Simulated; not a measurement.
Ti₄AlN₃ (space group P6_3/mmc, No. 194)

Space group P6₃/mmc (No. 194); a = b = 2.9626 Å, c = 23.2639 Å, α = β = 90.00°, γ = 120.00°

| atom | site | symmetry | x | y | z |
|---|---|---|---|---|---|
| Ti | 4f | 3m. | 0.3333 | 0.6667 | 0.0537 |
| Ti | 4e | 3m. | 0.0000 | 0.0000 | 0.1540 |
| Al | 2c | -6m2 | 0.3333 | 0.6667 | 0.2500 |
| N | 4f | 3m. | 0.6667 | 0.3333 | 0.1054 |
| N | 2a | -3m. | 0.0000 | 0.0000 | 0.0000 |

Calculations: DFT with PBEsol, PAW potentials and a 420 eV plane-wave cutoff, no SOC. Settings: 14×14×2 k-points, 0.05 eV Fermi–Dirac smearing.

The volume per atom comes out as 11.05 Å³ and the density is 4.89 g/cm³. The band gap is zero. The total energy is -1446.078 eV/atom (σ→0; compares only within this code and set-up).

Whether these cells are dynamically stable was not tested. The final runs are not spin-polarised. Ti4AlN3 is a metal: its filled and empty bands overlap by about 0.30 eV here.
